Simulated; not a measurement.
Base system: AlPO₄ (space group I-4, No. 82; a = 5.034 Å, c = 7.408 Å).

The change: cell and atoms relaxed at a pressure of 10 GPa.

Levels (PAW): PBEsol (420 eV, without spin-orbit coupling); HSE06 (420 eV, no spin-orbit coupling).

The geometry is relaxed with PBEsol.

```
Item              Result
---------------  -------
PBEsol band gap  6.12 eV
```

Predict the band gap from HSE06.

The band gap rises by 2.06 eV (6.12 eV → 8.18 eV).

Single points use the geometry relaxed with PBEsol. The hybrid gap comes from the SCF mesh plus the semilocal run's edge points and a few special points and is an upper bound. From pressure 10 GPa on, the axis ratios lie over 15 % from the base's, so the cell there is far from its starting form. Load acts through the strain it causes; cell and atoms are relaxed under it. Whether these cells are dynamically stable was not tested. No other phases were tried under pressure.
